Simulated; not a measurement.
Relaxed 32-atom cells of (Al,Ga)N in the wurtzite type, of low symmetry and near-random order, with the end members in the same type and cell. Here −b is the interaction parameter Ω of a regular solution.

All values below come from PBE (plane waves to 420 eV, PAW). Spin–orbit coupling is left out; PBE gaps are too small against experiment.

```json
[
 {"cell": "AlN", "fraction of Ga": "0", "mixing enthalpy (meV a mixed site)": "0"},
 {"cell": "Al7GaN8", "fraction of Ga": "0.1250", "mixing enthalpy (meV a mixed site)": "6"},
 {"cell": "Al3GaN4", "fraction of Ga": "0.2500", "mixing enthalpy (meV a mixed site)": "10"},
 {"cell": "Al11Ga5N16", "fraction of Ga": "0.3125", "mixing enthalpy (meV a mixed site)": "11"},
 {"cell": "Al5Ga3N8", "fraction of Ga": "0.3750", "mixing enthalpy (meV a mixed site)": "12"},
 {"cell": "AlGaN2", "fraction of Ga": "0.5000", "mixing enthalpy (meV a mixed site)": "withheld"},
 {"cell": "Al3Ga5N8", "fraction of Ga": "0.6250", "mixing enthalpy (meV a mixed site)": "12"},
 {"cell": "AlGa3N4", "fraction of Ga": "0.7500", "mixing enthalpy (meV a mixed site)": "9"},
 {"cell": "AlGa7N8", "fraction of Ga": "0.8750", "mixing enthalpy (meV a mixed site)": "5"},
 {"cell": "GaN", "fraction of Ga": "1", "mixing enthalpy (meV a mixed site)": "0"}
]
```

Question: Fit y = y0 + (y1 − y0) x − b x (1 − x), with y0 and y1 the end rows to the rows shown by least squares, with x the second column and y the third, and predict the withheld row.

Answer: The fit gives b = -51, with a root-mean-square miss of 0.3 on the rows shown. At x = 0.5000 it predicts 13; the run gives 13, a miss of 0.
